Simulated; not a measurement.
## metastable alpha Ga2O3: the defect F_O

Calculation: PBE, PAW (plane waves to 420 eV). The supercell holds 120 host sites (2×2×1 repeats of the unit cell), with a 2×2×2 Γ-centred k-point sampling for the final energies. Site at the start: the O site. Charged cells carry a point-charge image correction with potential alignment at far atoms. Dielectric constants: PBE linear response of the host. Host gap at this level: 2.40 eV. These values are not converged in cell size to better than tenths of an eV. Levels are measured in PBE's own, too narrow, gap. Spin–orbit coupling is left out. Each state is the lowest found from its start.

Charges from +1 to −1 were run; one beyond them could lie lower near a band edge.

| charge | moment (μB) | point group | largest move off a lattice site (Å) | image correction with alignment (eV) |
|---|---|---|---|---|
| +1 | not spin-polarised | C2 | 0.18 | 0.11 |
| 0* | quenched | C2 | 0.18 | – |
| −1* | not spin-polarised | C2 | 0.18 | – |

* At this level the carrier isn't localised at the defect: at charge 0 electrons occupy the conduction band; at charge −1 electrons occupy the conduction band. Such a state is shallow or no state of the defect, and this cell gives it no level.

Point groups are those of the whole cell at tolerances of 0.03 and 0.1 Å ("near" where only the looser one holds); none is given for unsettled states.

Starting moments that weren't kept: charge 0 began with 1 μB and ended with 0.0.

Flagged in the runs: a host whose relaxation on this sampling wasn't shown to rest.
